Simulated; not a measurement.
Step 5 of a relaxation of a melt-quenched model of amorphous Al$_{64}$O$_{94}$. It is a model cell: composition and starting density were chosen by hand, and all elements were melted together.

```xyz
158
Lattice="12.3234 0.0276 0.0258 0.0276 12.4210 -0.0811 0.0258 -0.0811 12.4432" Properties=species:S:1:pos:R:3 pbc="T T T"
Al     7.2321     3.7733     1.4096
Al     6.3203    10.5425     7.4138
Al     3.9304     6.3578     1.4955
Al     1.2988     5.2785     2.8418
Al     9.4551    11.9954     9.8927
Al     9.5871     9.3629    10.2742
Al    11.2517     5.4205     0.8203
Al     8.2342     6.5554     0.8884
Al     7.1690     5.3657     6.2859
Al    11.1172    10.3937     3.6968
Al     1.6604    10.2341     0.6637
Al     2.5625     7.3624     7.6166
Al     5.0708     7.9491     9.4032
Al     4.5627     6.9634     4.9065
Al    11.4556     0.8941     3.9975
Al     8.5041     2.5701     4.4253
Al     7.4156     8.1276     8.1711
Al     4.2484    11.2330     1.9346
Al    11.0316     1.9096    11.5797
Al     8.3015     0.8834    12.4251
Al     6.8376     9.4576     0.9139
Al     9.0803     0.0197     7.1671
Al     3.3535     3.1997     1.5118
Al     9.2520     9.4901     6.0489
Al     0.9435     0.8804     9.1693
Al     3.5667     3.3712     4.6763
Al     9.7300     7.0506     7.7810
Al     1.6168     5.8115     5.4761
Al     1.9850     0.5894    11.6850
Al     3.5662     2.6225    10.0556
Al     1.6148     9.9671     8.0261
Al     1.2447     8.4394     3.5693
Al     6.1807     9.5458     3.8117
Al     8.5222    11.6964     2.8168
Al     3.5911     5.1293     9.1801
Al     1.2942     7.4924     0.5310
Al     1.5860     0.5665     1.9395
Al     5.2897     4.2548    11.7707
Al    10.7045     8.4159     0.8314
Al     5.5187     1.5441     3.0365
Al     3.7437     9.9471     5.6776
Al     1.0808     2.6455     6.2610
Al     1.8690    11.2716     4.2753
Al     3.8118     0.6859     5.9894
Al    11.4526    11.0970     7.9513
Al     8.9878     8.8508     2.7842
Al     5.3391     3.1504     7.3326
Al    12.0394     8.3958     6.1410
Al     6.4057    12.3284     5.0578
Al     2.1517     8.0426    10.5225
Al     0.1648     3.1438     1.6159
Al     5.1982     1.1612     0.1024
Al     6.6200    11.2204    10.6831
Al     8.5318     2.9315     7.2501
Al     8.7403     4.0783    11.5010
Al     6.7853     5.3846     9.3566
Al     1.0903     4.8243    10.9339
Al     0.3418     5.3949     7.9513
Al     6.5492     6.5572     3.2993
Al     4.3888     9.1281    12.1458
Al     6.5677     0.7002     8.1668
Al     9.5082     2.2201     1.9802
Al    11.1158     1.8640     7.1699
Al    10.4741     4.3377     9.3187
O      2.7600    11.6676     5.7542
O     10.0086    10.9507     6.6908
O      7.3062     8.1913     3.3815
O      7.2092     7.8549     0.3870
O      6.7791     0.3349    11.7283
O      3.4211    10.4271     0.5872
O      8.0886     6.6589     7.1826
O      7.3144    12.1608     6.6333
O     10.1169     2.0786     3.6679
O      6.9836     2.4320     7.9604
O      8.3911     0.3922     8.8048
O      2.1583     6.3848     1.6697
O      7.1612    11.0983     3.9970
O      0.7614     4.4239     6.4219
O     10.2342     3.2856    10.7736
O      7.6983     9.4255     6.8592
O      8.4846     2.7268     0.2835
O      3.1803     6.6557     5.9484
O      0.1208     4.2313    12.3287
O      4.9501     1.2023     7.2950
O      6.2763     4.8213     7.7140
O      6.0814    11.6222     8.9896
O     10.2435     8.7208    11.6911
O      2.6524     2.0910     5.6454
O      4.0913     2.7387     3.0845
O     12.2936     4.5703     9.5879
O     10.1278    11.9373     3.6004
O      0.3645     1.5615     2.7179
O      0.5521     2.0423     7.8804
O      4.8296     0.5785     4.5077
O      2.3347     4.6152     4.3006
O      5.2246    10.9732     6.0712
O      6.2453     6.2115     5.0464
O      5.8426     9.0998     8.3421
O      5.1997     5.1152    10.2449
O      8.2887     3.3245     2.7660
O      8.1576     3.9123     5.7560
O      4.0497     6.8320     8.5775
O      5.9726     2.4614     1.3748
O      8.4563     4.7741     9.8096
O      9.5171     9.5164     4.3290
O      0.9452    11.5605     8.5915
O      5.1979     0.2360     1.7899
O     10.8376     5.8001     8.1682
O      0.7313     7.0079     6.6941
O      4.9400     3.6309     5.6880
O      3.8753     8.6852    10.5064
O     10.8446     0.3889     8.1073
O      1.5785     8.4268     8.9469
O      4.2537     4.6719     0.7996
O      2.0234     5.7263     8.4193
O      5.4767     9.9002     2.1878
O     11.8947     7.0800     0.7257
O     10.1534     3.1985     7.9616
O      2.4390     1.7031     0.7718
O      8.2179    10.2114     1.7771
O      2.6836     4.1119    10.5633
O     10.7945     9.6068     2.1204
O      7.2428     5.5567     2.0654
O      4.7274     6.5636     3.1068
O      0.2309     1.1549    10.8764
O      2.4439     9.5647     4.3327
O     12.1364     9.0513     4.4983
O     10.5932    10.6610     9.4741
O      7.0119     4.4931    12.1765
O      1.6559     6.5176    11.3144
O      1.2694     8.9397     1.8655
O      7.1268     1.3767     4.1666
O      9.7462     0.6084    11.3819
O      9.0884     8.2442     8.9716
O      1.7914     3.8022     1.9358
O     11.0170     2.3369     0.9118
O      9.5122     5.3748     0.2141
O      2.5281     1.2154     9.9729
O      1.4241     8.9416    11.8553
O      1.0233     6.7067     3.9899
O      6.6757     7.1485     9.5278
O      5.9550    10.0206    11.8808
O      9.2753     1.5755     6.2610
O      0.1755    11.6497     3.9953
O     11.8596     4.7450     2.3959
O      0.0849     9.7705     7.1265
O      8.3237    10.6797    10.5470
O      8.6317     0.5921     1.6717
O      2.9697     9.2114     7.1093
O     10.3322     8.1067     6.4996
O      4.8623     2.5448    11.3101
O      2.6945    11.8809     2.7716
O      1.1112    11.9342     0.4672
O      4.9382     8.7336     4.8777
O      9.4799     7.4499     1.8184
O      4.2116     7.6803     0.4617
O      4.0324     3.4472     8.5360
O     11.9935     1.7716     5.5718
```

The numbers are results of PBE, scalar-relativistic without spin-orbit coupling (plane waves to 420 eV, PAW), not measurements. Sampling: the zone centre alone; Fermi-Dirac width 0.02 eV; no spin polarisation.

### Question
List the forces that the calculation returns.

### Answer

```csv
atom,Fx,Fy,Fz
Al1,-0.12,-0.11,0.09
Al2,0.02,-0.01,0.05
Al3,-0.01,-0.04,-0.02
Al4,0.03,0.01,-0.04
Al5,-0.06,0.08,-0.03
Al6,0.02,-0.01,0.01
Al7,0.10,-0.05,-0.12
Al8,-0.02,-0.07,0.03
Al9,-0.04,0.06,0.02
Al10,-0.04,-0.03,-0.01
Al11,-0.13,0.15,-0.05
Al12,-0.02,-0.01,-0.01
Al13,0.01,-0.02,0.08
Al14,0.03,0.01,0.00
Al15,-0.01,0.06,-0.02
Al16,0.02,0.01,-0.02
Al17,0.01,0.00,-0.04
Al18,0.01,-0.10,0.03
Al19,0.32,-0.08,-0.20
Al20,-0.02,0.01,-0.03
Al21,-0.03,-0.06,-0.07
Al22,0.03,0.02,0.00
Al23,-0.07,-0.06,-0.09
Al24,0.03,0.00,-0.04
Al25,-0.18,0.11,0.31
Al26,-0.03,0.01,-0.03
Al27,0.01,0.02,-0.08
Al28,0.04,0.00,0.01
Al29,0.67,0.06,0.36
Al30,-0.07,0.02,0.00
Al31,0.03,0.02,-0.02
Al32,-0.03,-0.03,0.01
Al33,0.07,-0.03,0.02
Al34,-0.01,0.03,0.01
Al35,-0.05,0.05,0.01
Al36,-0.03,-0.01,0.01
Al37,-0.05,0.16,-0.39
Al38,-0.06,-0.20,0.09
Al39,0.04,-0.03,0.01
Al40,0.05,0.14,0.00
Al41,0.00,-0.03,0.03
Al42,0.04,0.02,-0.03
Al43,-0.02,-0.02,-0.03
Al44,0.06,0.00,0.00
Al45,0.04,0.01,-0.03
Al46,0.04,0.04,0.02
Al47,0.03,-0.03,-0.02
Al48,-0.02,0.03,0.04
Al49,0.01,-0.02,-0.04
Al50,-0.01,0.02,-0.01
Al51,-0.05,-0.11,-0.07
Al52,-0.03,-0.22,-0.33
Al53,-0.13,-0.04,-0.06
Al54,0.01,-0.01,-0.11
Al55,0.04,-0.02,0.00
Al56,0.05,-0.02,0.00
Al57,-0.08,-0.09,0.13
Al58,-0.04,-0.03,0.04
Al59,0.01,-0.03,0.01
Al60,0.04,-0.04,0.02
Al61,0.01,-0.01,0.09
Al62,0.11,0.08,-0.12
Al63,-0.04,0.01,-0.01
Al64,-0.07,0.05,0.03
O65,-0.02,0.04,0.03
O66,-0.01,0.00,0.01
O67,-0.03,0.02,-0.01
O68,0.03,0.04,0.05
O69,-0.04,0.10,0.09
O70,0.00,-0.12,0.10
O71,0.00,0.00,0.01
O72,-0.03,0.01,0.01
O73,0.02,0.04,0.01
O74,0.04,-0.01,0.00
O75,-0.01,-0.01,0.01
O76,0.01,0.06,0.01
O77,-0.05,-0.02,0.03
O78,-0.01,-0.06,0.04
O79,-0.09,-0.03,0.01
O80,0.00,-0.01,-0.03
O81,0.06,0.02,0.05
O82,0.02,-0.01,0.00
O83,-0.07,0.15,-0.02
O84,-0.06,0.04,-0.09
O85,0.01,-0.02,0.08
O86,0.02,-0.02,-0.11
O87,0.00,-0.01,-0.01
O88,-0.04,0.03,0.01
O89,0.05,-0.10,0.08
O90,0.03,0.03,-0.07
O91,-0.01,-0.02,0.00
O92,-0.04,0.10,0.10
O93,0.02,-0.01,-0.02
O94,-0.05,0.04,0.03
O95,0.05,-0.02,0.09
O96,0.03,0.00,-0.01
O97,0.01,0.02,-0.04
O98,0.01,-0.01,-0.01
O99,-0.02,-0.01,0.03
O100,-0.05,-0.03,0.02
O101,0.05,-0.07,0.00
O102,0.09,0.00,-0.04
O103,-0.07,0.16,0.07
O104,0.02,0.03,0.04
O105,-0.03,-0.01,0.01
O106,-0.03,-0.01,0.01
O107,-0.05,0.05,-0.05
O108,-0.01,0.01,-0.02
O109,-0.01,0.01,-0.04
O110,0.04,0.02,0.04
O111,-0.01,-0.04,-0.04
O112,-0.01,0.02,0.00
O113,0.01,-0.01,0.03
O114,-0.03,0.03,0.00
O115,-0.01,-0.02,0.03
O116,-0.05,0.00,-0.03
O117,-0.04,0.00,0.02
O118,-0.01,-0.02,-0.04
O119,-0.12,0.21,0.07
O120,-0.03,0.00,0.01
O121,0.00,0.09,-0.08
O122,-0.06,-0.01,0.02
O123,0.06,0.02,-0.05
O124,-0.05,0.01,-0.04
O125,-0.13,0.02,0.00
O126,0.00,0.05,-0.03
O127,0.04,0.01,0.01
O128,0.02,-0.05,0.03
O129,0.04,0.04,-0.09
O130,0.00,0.02,0.01
O131,0.04,0.02,0.02
O132,0.00,-0.05,0.01
O133,-0.06,-0.04,-0.01
O134,0.04,0.00,0.04
O135,0.03,0.06,0.12
O136,-0.16,-0.03,0.10
O137,-0.05,0.04,-0.03
O138,-0.03,-0.10,-0.18
O139,0.00,-0.04,-0.01
O140,0.01,0.03,0.00
O141,-0.03,-0.06,-0.02
O142,0.10,-0.05,0.06
O143,0.01,-0.04,0.04
O144,0.07,-0.02,-0.03
O145,-0.09,0.08,0.03
O146,0.04,0.03,-0.02
O147,-0.01,-0.01,-0.05
O148,0.02,-0.02,-0.04
O149,-0.04,0.04,-0.02
O150,0.03,0.01,-0.01
O151,0.09,0.04,0.23
O152,0.02,-0.10,0.06
O153,0.07,-0.31,0.08
O154,0.03,0.03,-0.01
O155,-0.01,0.02,-0.03
O156,0.02,0.02,-0.06
O157,-0.04,0.09,-0.11
O158,0.02,-0.01,0.06
```
(forces in eV/Å)
